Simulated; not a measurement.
Take HgSe in the zinc blende structure (space group F-43m, No. 216; a = 6.133 Å) as the base. Axes: x, y, z lie along the cube axes.

Structures relaxed with PBEsol (PAW; 420 eV plane waves; without spin-orbit coupling), earlier PAW set.

Base:

Simulated powder pattern, Cu Kα1, λ = 1.54056 Å (kinematic, ideal powder, no thermal factors, no anomalous dispersion; the 14 strongest lines at most, above 2 %, up to 2θ = 90°):

```tsv
2θ (°)	I/Imax (%)	hkl
25.13	100	(111)
29.10	16	(200)
41.61	68	(220)
49.23	50	(311)
51.58	4.7	(222)
60.31	11	(400)
66.38	21	(331)
68.34	6.3	(420)
75.94	24	(422)
81.48	16	(333)
```

After one change:

Simulated powder pattern, Cu Kα1, λ = 1.54056 Å (kinematic, ideal powder, no thermal factors, no anomalous dispersion; the 14 strongest lines at most, above 2 %, up to 2θ = 90°):

| 2θ (°) | I/Imax (%) |
|---|---|
| 24.86 | 50 |
| 25.01 | 100 |
| 25.55 | 51 |
| 28.41 | 11 |
| 29.38 | 11 |
| 29.41 | 10 |
| 40.89 | 47 |
| 41.77 | 22 |
| 41.80 | 45 |
| 42.31 | 21 |
| 47.81 | 9.1 |
| 48.29 | 18 |
| 49.37 | 8.8 |
| 49.40 | 8.8 |

**Question.** Name the change that was made.
A) strain tensor (xx, yy, zz, yz, xz, xy) = (+0.08, +0.06, −0.51, +0.76, −1.65, +1.53) %
B) uniaxial strain ε_yy = −2.74 %
C) strain tensor (xx, yy, zz, yz, xz, xy) = (+2.39, −1.02, −0.94, +0.55, +1.02, −1.04) %
D) tensor shear ε_xz = −3.65 %

**Answer.** C, strain tensor (xx, yy, zz, yz, xz, xy) = (+2.39, −1.02, −0.94, +0.55, +1.02, −1.04) %. Its volume per atom is 28.94 Å³ against 28.84 Å³, and its space group is P1 (No. 1).

Stability against distortions was not tested. The final runs are not spin-polarised.
